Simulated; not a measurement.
Base system: ZnSe in the zinc blende structure (space group F-43m, No. 216; a = 5.733 Å). Axes: x, y, z lie along the cube axes.

(Cell as relaxed with PBE.)

Levels (PAW): PBE (420 eV, no spin-orbit coupling); r2SCAN (500 eV, no spin-orbit coupling).

Each level relaxes its own structure.

```json
[
 {"base": "volume per atom", "PBE": "23.55 Å³", "r2SCAN": "22.73 Å³"},
 {"base": "lattice parameter a", "PBE": "5.733 Å", "r2SCAN": "5.665 Å"},
 {"base": "band gap", "PBE": "1.15 eV", "r2SCAN": "1.87 eV"}
]
```

It is then changed as follows: the cell is compressed by 3.34 % along z with no lateral relaxation, atoms relaxed at fixed cell.

```csv
quantity,PBE,r2SCAN
hole mass,"0.099 mₑ along z, 0.59 mₑ across (at Γ)",___
"valley order (the lowest conduction-band minima on the path, energy above the VBM, named in the base's zone)",Γ 1.21 eV; L along [1-11] 2.45 eV,___
"pressure (mean of the normal stresses, compression positive)",2.05 GPa,___
energy relative to the base (free energy F),+6.7 meV/atom,___
```

Q: Predict the r2SCAN column.

A: 
- hole mass, r2SCAN: 0.14 mₑ along z, 0.56 mₑ across (at Γ)
- valley order (the lowest conduction-band minima on the path, energy above the VBM, named in the base's zone), r2SCAN: Γ 1.93 eV; L along [1-11] 3.02 eV; X along [001] 3.07 eV; X along [100] 3.24 eV
- pressure (mean of the normal stresses, compression positive), r2SCAN: 2.36 GPa
- energy relative to the base (free energy F), r2SCAN: +7.3 meV/atom

They order the valleys differently; PBE's pressure lies 0.31 GPa below r2SCAN's; PBE's energy relative to the base lies 0.6 meV/atom below r2SCAN's. Neither level is exact; r2SCAN is the comparison here, not a measurement.

The cells carry an imposed strain or load. Masses are band curvatures over ±0.01 Å⁻¹ around the edge. No phonon test of stability was made.
